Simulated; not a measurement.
**KF, response to strain**

Start from KF in the rock salt structure (space group Fm-3m, No. 225; a = 5.307 Å). Axes: x, y, z lie along the cube axes.

Strains are applied to the cell and any free atomic positions relax; under biaxial strain the out-of-plane vector relaxes too.

Level of theory: PBEsol/PAW, no spin-orbit coupling.

| biaxial strain, plane normal [111], relaxed out of plane (%) | band gap (eV) |
|---|---|
| 0 | 6.15 |
| 0.42 | 6.12 |
| 0.83 | 6.10 |
| 1.25 | 6.07 |
| 1.67 | ? |
| 2.08 | 6.01 |
| 2.5 | 5.98 |

Fit E_g = E₀ + Dε (ε in %) to the rows shown and predict the withheld row.

Least squares on the printed values gives E₀ = 6.15 eV, D = -67.9 meV per % of strain (largest residual 0.00 eV); this predicts 6.04 eV, and the run gives 6.04 eV, in agreement.

No phonon test of stability was made.
